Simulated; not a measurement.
Band offset of ZnSe/ZnTe (001) on ZnSe by the potential line-up, from a (001) superlattice of 13 double layers of ZnSe and 5 of ZnTe (both in the zinc blende type), in-plane lattice that of ZnSe; the cell holds Zn18Se13Te5. Offsets are the edge of ZnTe less that of ZnSe.

Levels used, each named beside its values: PBE (plane waves to 420 eV, PAW); HSE06 (plane waves to 420 eV, PAW). Geometries and values that name no level are of the first. Scalar-relativistic, without spin–orbit coupling; with elements this heavy it can move edges by tenths of an eV. Its k-point mesh 6×6×1, Fermi–Dirac width 0.01 eV. HSE06 ran on meshes of its own (5×5×4, 5×5×3); its edges and gaps are taken over the mesh and over extra points off it, mostly where PBE has its edges.

| quantity (eV) | ZnSe | ZnTe |
|---|---|---|
| valence edge over the bulk's mean potential (HSE06) | 0.737 | 0.939 |
| conduction edge over the same (HSE06) | 2.991 | 3.008 |

In the superlattice the mean electrostatic potential energy in ZnTe lies +0.834 eV against that in ZnSe (PBE).

**Question.** Work out the offsets and the type of alignment.

**Answer.** Valence: 0.939 − (0.737) + (+0.834) = +1.04 eV. Conduction: 3.008 − (2.991) + (+0.834) = +0.85 eV. The junction is type II (staggered).
